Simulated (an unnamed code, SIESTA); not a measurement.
An unnamed-code input for a self-consistent single point of MoN₂ (C2/m, 6 atoms in the cell) (DFT, LDA (PW92), plane waves, PAW files made with PBE):

Unnamed-code input:
```yaml
# MoN2
crystal:
  lattice:
    - [5.360413, -1.867510, 0.000000]
    - [5.360413, 1.867510, 0.000000]
    - [-1.584491, 0.000000, 3.870102]
  atoms:
    - { symbol: Mo, position: [0.383150, 0.383150, 0.692160] }
    - { symbol: Mo, position: [0.616850, 0.616850, 0.307840] }
    - { symbol: N, position: [0.166600, 0.166600, 0.443470] }
    - { symbol: N, position: [0.833400, 0.833400, 0.556530] }
    - { symbol: N, position: [0.415000, 0.415000, 0.155090] }
    - { symbol: N, position: [0.585000, 0.585000, 0.844910] }
kpoints:
  mp_grid: { grid: [6, 6, 6] }
hamiltonian:
  xc: lda
  pseudopotentials: { paw: { folder: ./paw }, kind: paw }
scf:
  occupations: { method: fermi_dirac, width: 0.1 }
output:
  forces: true
  eigenvalues: true
  stress: true
```

Problem. Give the SIESTA input for the same structure, mesh, smearing and functional.

Solution. One input that does it (others would too):

```
# files in the folder: Mo.psml N.psml (PseudoDojo LDA standard)
SystemName  MoN2
SystemLabel mon2

NumberOfAtoms                6
NumberOfSpecies              2
%block ChemicalSpeciesLabel
  1 42 Mo
  2 7 N
%endblock ChemicalSpeciesLabel
LatticeConstant              1.0 Bohr
%block LatticeVectors
    10.129712485   -3.529082435    0.000000000
    10.129712485    3.529082435    0.000000000
    -2.994254037    0.000000000    7.313432854
%endblock LatticeVectors
AtomicCoordinatesFormat      ScaledCartesian
%block AtomicCoordinatesAndAtomicSpecies
     5.689895803    0.000000000    5.062065684  1
    11.575275130   -0.000000000    2.251367170  1
     2.047358362   -0.000000000    3.243288068  2
    15.217812571   -0.000000000    4.070144786  2
     7.943282504   -0.000000000    1.134240301  2
     9.321888429   -0.000000000    6.179192553  2
%endblock AtomicCoordinatesAndAtomicSpecies

XC.functional                LDA
XC.authors                   PW92
PAO.BasisSize                DZP
PAO.EnergyShift              0.01 Ry
MeshCutoff                   400 Ry
%block kgrid.MonkhorstPack
    6   0   0  0.0
    0   6   0  0.0
    0   0   6  0.0
%endblock kgrid.MonkhorstPack
OccupationFunction           FD
ElectronicTemperature        0.1 eV

MaxSCFIterations             150
SCF.Mixer.Method             Broyden
SCF.Mixer.Weight             0.25
SCF.Mixer.History            8
SCF.DM.Tolerance             1.0E-04
Diag.ParallelOverK           true
WriteForces                  true
Charge.Mulliken              end
```

Basis, cutoffs, solver keys and any potentials are the target program's own. This input uses DFT, LDA PW92, numerical atomic orbitals DZP, PseudoDojo LDA standard norm-conserving potentials (rewritten from UPF to PSML). LDA parametrisations can differ slightly between programs.

The starting cell comes from a database of computed structures (which also holds hypothetical and non-ambient phases and stackings), without a prior relaxation at this level. Its lattice was rescaled by a random factor within 2.5 % of one.
